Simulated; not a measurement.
The parent structure is HgTe in the zinc blende structure (space group F-43m, No. 216; a = 6.510 Å).

The values are results of PBEsol (PAW; 420 eV plane waves; no spin-orbit coupling), not measurements.

Before the change:

The density is 7.90 g/cm³.

Perturbation: a hydrostatic pressure of 60 GPa, with the zinc blende structure kept (hypothetical at this pressure).

Question: Predict the new density and valley order.

Answer: The density increases by 4.493 g/cm³ to 12.40 g/cm³; the valley order (the lowest conduction-band minima on the path, energy above the VBM, named in the base's zone) comes out as Γ 0.23 eV; L along ⟨111⟩ 0.52 eV; a point along ⟨100⟩, about 0.7 Å⁻¹ from Γ 0.73 eV.

Spin-orbit coupling, missing from the scalar runs, is strong in HgTe: it raises the valence-band top by an amount comparable to the small gap at Γ, so that gap may not survive it. The levels and masses belong to the bands next to the band gap. Load acts through the strain it causes; cell and atoms are relaxed under it. No phonon test of stability was made. Tetrahedral semiconductors of this kind turn to denser phases somewhere between about 1 and 50 GPa; those were not computed, and the compressed cell here lies past the real transition. The final runs are not spin-polarised.
